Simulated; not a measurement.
# Effect of 2 layers on hypothetical Fm-3m WGe2

Take WGe$_{2}$ (space group Fm-3m, No. 225; a = 6.0484 Å; a hypothetical phase, not in the database extracts checked) as the base. Axes: x, y, z lie along the cube axes.

One thing is altered: a free-standing slab of 2 layers (6 atoms, 3 a layer) is cut normal to [111], with 15 Å of vacuum and the in-plane cell held at bulk.

All numbers come from PBEsol (PAW; 420 eV plane waves; no SOC). k-mesh 13×13×1 (Γ-centred); smearing 0.05 eV (Fermi–Dirac), for the changed cell.

```json
[
 {"quantity": "layer's space group (with vacuum)", "base": "–", "changed": "P-3m1 (No. 164)", "shift": "–"},
 {"quantity": "shortest interatomic distance", "base": "2.619 Å", "changed": "2.500 Å", "shift": "-0.119 Å"},
 {"quantity": "band gap", "base": "zero", "changed": "zero", "shift": "–"},
 {"quantity": "excess energy per area of both faces (slab less bulk energy over the cell's area: twice a surface energy) (uncertain by up to 0.06 J/m²)", "base": "–", "changed": "1.7 J/m²", "shift": "–"},
 {"quantity": "thickness between the outermost nuclei", "base": "–", "changed": "4.61 Å", "shift": "–"},
 {"quantity": "change of the spacing d23 (second to third atomic plane from the surface) from its bulk value of 0.873 Å", "base": "–", "changed": "+49.9 %", "shift": "–"}
]
```

Cost of the whole job for the changed cell (relaxation, final SCF and bands): roughly 4 core-minutes.

The excess energy carries the mismatch between the slab's and the bulk's meshes. Spin-orbit coupling, missing from the scalar runs, can matter with W. Stability against distortions was not tested. All final runs are without spin polarisation. WGe2 has a high density of states at the Fermi level and may be magnetic at this level.
